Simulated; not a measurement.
# Effect of O vacancy on La2O3

Take a 10-atom supercell of La₂O₃ (space group P-3m1, No. 164; a = 3.906 Å, c = 6.039 Å) at its relaxed geometry as the base.

It is then changed as follows: a neutral O vacancy on the octahedral O site (six La neighbours; the other O site has four), atoms relaxed at fixed cell, starting from a slightly rattled geometry.

Calculations: PBEsol (PAW; 420 eV plane waves; no SOC), earlier PAW set. Settings: 7×7×7 k-points, 0.01 eV Fermi–Dirac smearing.

The pressure goes from zero to 4.5 GPa and the largest displacement of a host atom from its site in the perfect cell comes out as 0.06 Å. The mean distance from the defect site to its nearest host atoms rises by 0.04 Å (2.70 Å → 2.74 Å).

Final structure:

```yaml
crystal:
  lattice:
    - [5.85968, -3.38309, 0.00000]
    - [-1.95323, 3.38309, -6.03942]
    - [-1.95323, 3.38309, 6.03942]
  atoms:
    - { symbol: La, position: [0.32761, 0.37579, 0.62497] }
    - { symbol: La, position: [0.33992, 0.87374, 0.12685] }
    - { symbol: La, position: [0.66128, 0.12518, 0.87529] }
    - { symbol: La, position: [0.67396, 0.62348, 0.37727] }
    - { symbol: O, position: [0.00066, 0.49969, 0.50118] }
    - { symbol: O, position: [0.33114, 0.17681, 0.82399] }
    - { symbol: O, position: [0.33706, 0.67378, 0.32683] }
    - { symbol: O, position: [0.66432, 0.32525, 0.67542] }
    - { symbol: O, position: [0.67037, 0.82257, 0.17821] }
```

Cost of the whole job for the changed cell (relaxation, final SCF and bands): very roughly 25 core-minutes.

The cell is small, so the values are those of an ordered compound at a high defect concentration; dilute-limit values will differ. Starting moments died away, wholly or in part, for O vacancy; another magnetic solution may exist. The defect cell is spin-polarised and ends with 0.0 μB.
